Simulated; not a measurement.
Given:

```
CELL_PARAMETERS angstrom
      4.41814     0.00000     0.00000
      0.00000     4.41814     0.00000
      2.20907    -2.20907     3.06044
ATOMIC_POSITIONS crystal
  In 0.00000 0.00000 0.00000
  As 0.75000 0.75000 0.50000
```

No spin polarisation.

All numbers come from DFT with PBE, PAW potentials and a 420 eV plane-wave cutoff, no spin-orbit coupling. Settings: 9×9×9 k-points, 0.05 eV Fermi–Dirac smearing.

Predict the pressure and space group.


- Pressure (mean of the normal stresses, compression positive) = -0.4 GPa
- Space group = I-4m2 (No. 119)

The cells carry an imposed strain or load. No phonon test of stability was made. The cell was made from InAs in the zinc blende structure (space group F-43m, No. 216) by this change: biaxial strain +1.00 %, plane normal [001], relaxed out of plane.
